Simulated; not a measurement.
**Pressure series in CsSnI3**

The reference is CsSnI₃ in the cubic perovskite structure (space group Pm-3m, No. 221; a = 6.2712 Å).

Cell and atoms are relaxed at each pressure; the base, called 0 GPa, keeps a residual pressure of 0.11 GPa, so its gap change to the 0.3 GPa case comes out too small.

The values are results of PBE (plane waves to 420 eV, PAW, no SOC), earlier PAW set, not measurements.

Computed cases, in order: pressure −2 GPa; pressure −1 GPa; 0 GPa (base); pressure 0.3 GPa; pressure 0.7 GPa; pressure 1.5 GPa; pressure 3 GPa; pressure 5 GPa; pressure 7.5 GPa; pressure 10 GPa.

Problem. Between which two neighbouring cases does the band gap open or close?

Solution. Between pressure 1.5 GPa (0.11 eV) and pressure 3 GPa (zero). The whole series: pressure −2 GPa: 1.15 eV; pressure −1 GPa: 0.78 eV; 0 GPa (base): 0.45 eV; pressure 0.3 GPa: 0.40 eV; pressure 0.7 GPa: 0.30 eV; pressure 1.5 GPa: 0.11 eV; pressure 3 GPa: zero; pressure 5 GPa: zero; pressure 7.5 GPa: zero; pressure 10 GPa: zero.

The mesh was chosen for an insulator and is coarse for the gapless case. With I present, leaving out spin-orbit coupling can change the band edges. Load acts through the strain it causes; cell and atoms are relaxed under it. Stability against distortions was not tested. Competing high-pressure phases were not computed. The final runs are not spin-polarised. Many cubic perovskites are stable only at high temperature; tilts and polar distortions were not tested. A zero or small gap of CsSnI3 under pressure 0.7 GPa, CsSnI3 under pressure 1.5 GPa, CsSnI3 under pressure 3 GPa and CsSnI3 under pressure 5 GPa can be the functional's error rather than a property of the material.

The program is a code for electronic structure.
